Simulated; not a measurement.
GaS on MoTe2 (MoTe2 trigonal-prismatic (1H); facing S atop Te, which symmetry holds and which is mostly a maximum against sliding; layers strained to one cell), space group P3m1.

The geometry comes from a PBE+D3(BJ) relaxation.

```yaml
crystal:
  lattice:
    - [3.50361, 0.00000, 0.00000]
    - [-1.75181, 3.03422, 0.00000]
    - [0.00000, 0.00000, 29.36000]
  atoms:
    - { symbol: Te, position: [0.66667, 0.33333, 0.29160] }
    - { symbol: Mo, position: [0.33333, 0.66667, 0.35346] }
    - { symbol: Te, position: [0.66667, 0.33333, 0.41532] }
    - { symbol: S, position: [0.66667, 0.33333, 0.54523] }
    - { symbol: Ga, position: [0.33333, 0.66667, 0.58385] }
    - { symbol: Ga, position: [0.33333, 0.66667, 0.66712] }
    - { symbol: S, position: [0.66667, 0.33333, 0.70575] }
```

Method: PBE+D3(BJ) with spin-orbit coupling (plane waves to 420 eV, PAW). The runs are not spin-polarised. Its k-point mesh 9×9×1, Fermi–Dirac width 0.01 eV. A dipole correction is on.

**Question.** List the levels next to the gap at Γ of this cell's own (folded) zone, from the top of the valence band (the table ends after a fixed count of bands, which can cut a degenerate set).

**Answer.** 
```json
[
 {"band": "v8", "E − E_v (eV)": "-1.505"},
 {"band": "v7", "E − E_v (eV)": "-1.505"},
 {"band": "v6", "E − E_v (eV)": "-1.120"},
 {"band": "v5", "E − E_v (eV)": "-1.120"},
 {"band": "v4", "E − E_v (eV)": "-0.814"},
 {"band": "v3", "E − E_v (eV)": "-0.814"},
 {"band": "v2", "E − E_v (eV)": "-0.578"},
 {"band": "v1", "E − E_v (eV)": "-0.578"},
 {"band": "c1", "E − E_v (eV)": "1.541"},
 {"band": "c2", "E − E_v (eV)": "1.541"},
 {"band": "c3", "E − E_v (eV)": "2.601"},
 {"band": "c4", "E − E_v (eV)": "2.601"},
 {"band": "c5", "E − E_v (eV)": "2.735"},
 {"band": "c6", "E − E_v (eV)": "2.735"},
 {"band": "c7", "E − E_v (eV)": "3.043"},
 {"band": "c8", "E − E_v (eV)": "3.043"}
]
```
